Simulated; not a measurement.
Input and output of a self-consistent single point for AgGaS2 (I-42d, 8 atoms in the cell) (unnamed code)

Method: PBEsol, default PAW files made with PBE (plane waves; the unnamed code).

Input:

Unnamed-code input:
```yaml
crystal:
  lattice:
    - [-2.82038400, 2.82038400, 5.04339500]
    - [2.82038400, -2.82038400, 5.04339500]
    - [2.82038400, 2.82038400, -5.04339500]
  atoms:
    - { symbol: Ga, position_ang: [0.00000000, 0.00000000, 5.04339500] }
    - { symbol: Ga, position_ang: [2.82038400, 0.00000000, 2.52169750] }
    - { symbol: Ag, position_ang: [0.00000000, 0.00000000, 0.00000000] }
    - { symbol: Ag, position_ang: [0.00000000, 2.82038400, 2.52169750] }
    - { symbol: S, position_ang: [1.18456128, 1.41019200, 6.30424375] }
    - { symbol: S, position_ang: [1.41019200, -1.18456128, 3.78254625] }
    - { symbol: S, position_ang: [1.63582272, 1.41019200, 1.26084875] }
    - { symbol: S, position_ang: [1.41019200, 4.00494528, -1.26084875] }
basis:
  ecutwfc: 420.0
kpoints:
  mp_grid: { grid: [7, 7, 7] }
hamiltonian:
  xc: pbesol
  pseudopotentials: { kind: paw }
scf:
  occupations: { method: gaussian, width: 0.02 }
output:
  forces: true
  eigenvalues: true
  stress: true
```

The program printed (abridged):

```
WARN dft: RAYON_NUM_THREADS=1 ignored (pool sized by the plan → 1); use --threads N
Pseudopotentials: kind: paw
Pseudopotential: Ga, paw, valence charge 13
Pseudopotential: Ag, paw, valence charge 19
Pseudopotential: S, paw, valence charge 6
Crystal: 8 atoms, lattice volume = 160.472 Å³
Basis set: ecut = 420 eV, 3145 PW (Γ), exchange–correlation on 90×90×90 points (8 copies of the dense FFT grid, shifted against one another)
Bands: 53, of which v1, the nominal top of the filled ones, is band 44 counted from 1 (43 counted from 0)
Symmetry: 8 space group operations
Space group: I-42d (ITA 122), of the structure as read, at distance tolerance 5.4e-5 Å
k-points: 40 of 343 (time reversal used)
PAW frozen core: Ga, regenerated for the run's functional, and the local potential with it
PAW frozen core: Ag, regenerated for the run's functional, and the local potential with it
PAW frozen core: S, regenerated for the run's functional, and the local potential with it
Initial density: superposition of atomic densities (neutral atoms: chi_scale 0, normalization atom), corrected by the library's trained network
Initial wavefunctions: pseudopotential atomic-orbital guess
Eigensolver: davidson
Functional: x = pbesol(κ = 0.804, μ = 0.12345679012345678), c = pbesol(β = 0.046)
SCF iter   1: F=—  HF=-26074.495831 eV  |F-HF|=—  |Δ(HF+E_count)|=         —  Δρ=5.92e-3  dr2=6.53e-2  ethr=1.77e-3  ⟨swp⟩=6.3  Hψ=7887  notcnv=0
all-band conjugate gradients solve this SCF's bands
preconditioner: auto → Resta (q_TF=auto, 2.468 Å⁻¹)
SCF iter   2: F=—  HF=-26074.479773 eV  |F-HF|=—  |Δ(HF+E_count)|=   1.61e-2  Δρ=2.01e-3  dr2=8.84e-3  ethr=7.42e-5  ⟨swp⟩=2.1  Hψ=3502  notcnv=0  defer=136
SCF iter   3: F=—  HF=-26074.477870 eV  |F-HF|=—  |Δ(HF+E_count)|=   1.90e-3  Δρ=7.35e-4  dr2=1.10e-3  ethr=1.00e-5  ⟨swp⟩=2.0  Hψ=3140  notcnv=0  defer=136
SCF iter   4: F=—  HF=-26074.477746 eV  |F-HF|=—  |Δ(HF+E_count)|=   1.23e-4  Δρ=2.74e-4  dr2=1.34e-4  ethr=1.25e-6  ⟨swp⟩=2.4  Hψ=3289  notcnv=0  defer=136
SCF iter   5: F=—  HF=-26074.477805 eV  |F-HF|=—  |Δ(HF+E_count)|=   5.86e-5  Δρ=1.28e-4  dr2=2.24e-5  ethr=1.53e-7  ⟨swp⟩=2.1  Hψ=3302  notcnv=0  defer=136
SCF iter   6: F=—  HF=-26074.477878 eV  |F-HF|=—  |Δ(HF+E_count)|=   7.34e-5  Δρ=4.53e-5  dr2=2.22e-6  ethr=2.55e-8  ⟨swp⟩=2.0  Hψ=3422  notcnv=0  defer=136
SCF iter   7: F=-26074.477882 eV  HF=-26074.477881 eV  |F-HF|=1.21e-7  |Δ(HF+E_count)|=   2.97e-6  Δρ=8.21e-6  dr2=8.82e-8  ethr=1.14e-10  ⟨swp⟩=7.9  Hψ=10041  notcnv=0
SCF 1 converged in 7 iterations: F = -26074.477882 eV  dr2 = 8.82e-8
SCF converged after 7 iterations
Free energy (F): -26074.477882 eV
Harris-Foulkes:  -26074.477881 eV  (|F-HF|=1.21e-7)
Internal energy: -26074.477882 eV  (E = F + TS)
E sigma→0 (E₀):  -26074.477882 eV
Fermi energy:    8.759955 eV
--- Per-component energies (eV) ---
  E_band       = -845.528429
  E_kinetic    = 1720.422416
  E_local      = -11026.284518  (includes V_loc(G=0)·N_el)
  E_nonlocal   = 1138.503328
  E_hartree    = 4966.034437
  E_xc         = -889.060971
  E_vxc        = -934.853957  (∫ρ·V_xc dr)
  E_paw        = -13911.745644  (= ΣΔE_a)
  E_vpaw       = -1675.385164  (= ΣTr[D̂ρ^β])
  E_aug_tail   = 0.000344  (compensation charges beyond the density's cutoff)
  E_ewald      = -8074.966505
  E_core_change = 2.619231  (= ΣΔE_core)
  E_smearing   = -0.000000  (= −TS)
  E_closure    = 0.000000  (closes the sum)
  Σ components = -26074.477882   (vs F -26074.477882, Δ=0.00e0)
--- Forces (eV/Å), atoms counted from 1 ---
  atom   1  Ga     0.00000000    -0.00000000     0.00000000
  atom   2  Ga     0.00000000     0.00000000    -0.00000000
  atom   3  Ag     0.00000000     0.00000000     0.00000000
  atom   4  Ag     0.00000000    -0.00000000     0.00000000
  atom   5  S      0.59459376     0.00000000    -0.00000000
  atom   6  S      0.00000000    -0.59459376     0.00000000
  atom   7  S     -0.59459376     0.00000000    -0.00000000
  atom   8  S      0.00000000     0.59459376     0.00000000
  max |Σ_I F_I| component: 1.11e-16 eV/Å
--- Stress (GPa, compression-positive) ---
        3.856455       0.000000       0.000000
        0.000000       3.856455       0.000000
       -0.000000       0.000000       4.278290
  P = ⅓ Tr σ = 3.9971 GPa (39.971 kbar)
  The stress holds the Pulay correction. Without it, at fixed plane waves, as pw.x and ABINIT print it: P = 3.9654 GPa
--- Band table (eV; the first three rows and the last of 40) ---
  k-point 0: bands = ["-82.4589", "-82.4587", "-46.0118", "-46.0096", "-45.9844", "-45.9844", "-45.9832", "-45.9832", "-7.0090", "-7.0065", "-7.0065", "-6.7528", "-6.7308", "-6.7308", "-6.6480", "-6.6413", "-6.6265", "-6.6127", "-6.1624", "-4.1180", [...]
  k-point 1: bands = ["-82.4589", "-82.4588", "-46.0117", "-46.0097", "-45.9844", "-45.9843", "-45.9832", "-45.9832", "-7.0117", "-7.0105", "-6.9980", "-6.7663", "-6.7510", "-6.7323", "-6.6458", "-6.6396", "-6.6268", "-6.6137", "-6.0313", "-4.2357", [...]
  k-point 2: bands = ["-82.4589", "-82.4588", "-46.0114", "-46.0101", "-45.9842", "-45.9842", "-45.9834", "-45.9834", "-7.0179", "-7.0154", "-6.9761", "-6.8285", "-6.7490", "-6.7362", "-6.6406", "-6.6352", "-6.6280", "-6.6172", "-5.7068", "-4.5187", [...]
  k-point 39: bands = ["-82.4588", "-82.4588", "-46.0108", "-46.0107", "-45.9846", "-45.9846", "-45.9830", "-45.9830", "-7.0126", "-7.0086", "-6.9342", "-6.9218", "-6.7237", "-6.7197", "-6.6475", "-6.6469", "-6.6185", "-6.6185", "-5.2205", [...]
```

The run converged in 7 iterations.

The starting cell has typed, rounded lattice constants, without a prior relaxation at this level. Its lattice was rescaled by a random factor within 2.5 % of one. With a pressure of about 4 GPa the cell is away from its equilibrium volume at this level. The unnamed code's pressure includes its estimate of the finite-basis (Pulay) stress.
